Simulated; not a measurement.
**MgSe: pressure series**

Consider MgSe in the rock salt structure (space group Fm-3m, No. 225; a = 5.4498 Å).

Cell and atoms are relaxed at each pressure.

Level of theory: Kohn–Sham DFT with the PBEsol functional, run with PAW and 420 eV plane waves, without spin-orbit coupling.

```
P (GPa)  V (Å³/atom)
-------  -----------
-2.01         20.913
-1.01         20.558
1.80          19.705
4.20          19.098
9.00          18.111
18.00         16.752
30.00         15.481
44.99         14.348
60.00         13.498
```

### Question
Fit a third-order Birch–Murnaghan equation of state.

### Answer
Least squares on P(V) = (3B₀/2)[(V₀/V)^(7/3) − (V₀/V)^(5/3)]·[1 + (3/4)(B₀′ − 4)((V₀/V)^(2/3) − 1)] gives V₀ = 20.23 Å³/atom, B₀ = 65 GPa and B₀′ = 4.1.

Between the base and pressure 4.2 GPa the gap moves from 1.78 eV to 1.87 eV, a mean slope of 21 meV/GPa.

Load acts through the strain it causes; cell and atoms are relaxed under it. No phonon test of stability was made. Competing high-pressure phases were not computed.
